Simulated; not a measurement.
## Cubic perovskite PbTiO₃ (cubic high-temperature phase): properties by level of theory

Reference values: lattice constant a 3.93 Å (measured, 0 K, cubic phase extrapolated to 0 K; as tabulated in Bilc et al. (2008), arXiv:0805.0753).

```csv
level (code),lattice constant a (Å),bulk modulus (GPa),band gap (eV)
LDA,3.884,206,…
PBE+SOC,3.966,…,…
RPBE,4.000,…,1.71
r²SCAN+rVV10,3.924,198,1.90
HSE06,3.923,197,2.72
```

**Question.** Fill in the missing entries.

**Answer.** 
- LDA, band gap (eV): 1.51
- PBE+SOC, bulk modulus (GPa): 173
- PBE+SOC, band gap (eV): 1.62
- RPBE, bulk modulus (GPa): 159

Computed values are for a static lattice. Spin–orbit coupling is included only where a level's name says +SOC; with heavier elements it mostly lowers gaps and can invert bands.  LDA, PBE+SOC, RPBE, r²SCAN+rVV10, HSE06: the relaxation could not lower the start's symmetry, so the cell can be a saddle point above a distorted one. Each level is taken at its own relaxed cell. Cutoffs and k meshes differ between the levels. The program's density-functional and Hartree–Fock values are scalar-relativistic unless marked +SOC, with PAW data made under PBE.

Caveats: the relaxation could not lower the start's symmetry, so the cell can be a saddle point above a distorted one (LDA, PBE+SOC, RPBE, r²SCAN+rVV10, HSE06). The program's density-functional and Hartree–Fock values are scalar-relativistic unless marked +SOC, with PAW data made under PBE.
